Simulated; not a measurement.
Band offsets of MgSe less GaAs at a (11-20) junction, both in the wurtzite type (GaAs and MgSe held in this type, which need not be the stable form) on the lattice of GaAs, plain interfaces, from a 7/7 superlattice relaxed at PBE. Every level ran on that geometry; hybrids on coarser meshes.

Levels used, each named beside its values: PBE (plane waves to 420 eV, PAW); HSE06 (plane waves to 420 eV, PAW). Geometries and values that name no level are of the first. Scalar-relativistic, without spin–orbit coupling; PBE gaps are too small against experiment. Its k-point mesh 5×5×1, Fermi–Dirac width 0.01 eV. HSE06 ran on meshes of its own (3×3×5, 3×3×1); its edges and gaps are taken over the mesh and over extra points off it, mostly where PBE has its edges.

```
level                     valence offset (eV)  conduction offset (eV)  alignment
------------------------  -------------------  ----------------------  ---------
PBE                                     -1.56                       –          –
HSE06 edges, PBE line-up                  ___                     ___        ___
HSE06                                     ___                     ___          –
```

**Question.** Fill in the missing entries.

**Answer.** 
- HSE06 edges, PBE line-up, valence offset (eV): -1.82
- HSE06 edges, PBE line-up, conduction offset (eV): +0.70
- HSE06 edges, PBE line-up, alignment: type I
- HSE06, valence offset (eV): -1.83
- HSE06, conduction offset (eV): +0.69

Against the last row, PBE's valence offset differs by +0.27 eV (PBE less that row).
